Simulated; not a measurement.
# KCl (rock salt type) under epitaxial strain on (001)

In-plane vectors held, the normal and the atoms relaxed at PBE; strains carry about 0.1 % of mesh error. Materials are held in the type named, stable or not.

Methods: PBE (plane waves to 420 eV, PAW); r2SCAN (plane waves to 500 eV, PAW); PBE with spin-orbit coupling (plane waves to 420 eV, PAW); HSE06 (plane waves to 420 eV, PAW); HSE06 with spin-orbit coupling (plane waves to 420 eV, PAW). Geometries and values that name no level are of the first. Values not marked SOC have no spin–orbit coupling; PBE gaps are too small against experiment. HSE06 ran on meshes of its own (5×5×3, 4×4×3); its edges and gaps are taken over the mesh and over extra points off it, mostly where PBE has its edges.

| in-plane lattice of | strain a1 (%) | strain a2 (%) | strain along the normal (%) | PBE gap (eV) | HSE06 gap (eV) | HSE06+SOC gap (eV) |
|---|---|---|---|---|---|---|
| PbSe | -2.53 | -2.53 | +0.92 | 5.18 | 6.49 | 6.45 |
| SrSe | -1.35 | -1.35 | +0.52 | 5.12 | – | – |
| CaTe | +0.19 | +0.19 | -0.04 | 5.04 | – | – |
| SnTe | +0.47 | +0.47 | -0.13 | 5.02 | 6.32 | – |
| NaI | +2.35 | +2.35 | -0.79 | 4.92 | 6.21 | 6.17 |
| PbTe | +2.97 | +2.97 | -0.99 | 4.88 | 6.17 | 6.13 |
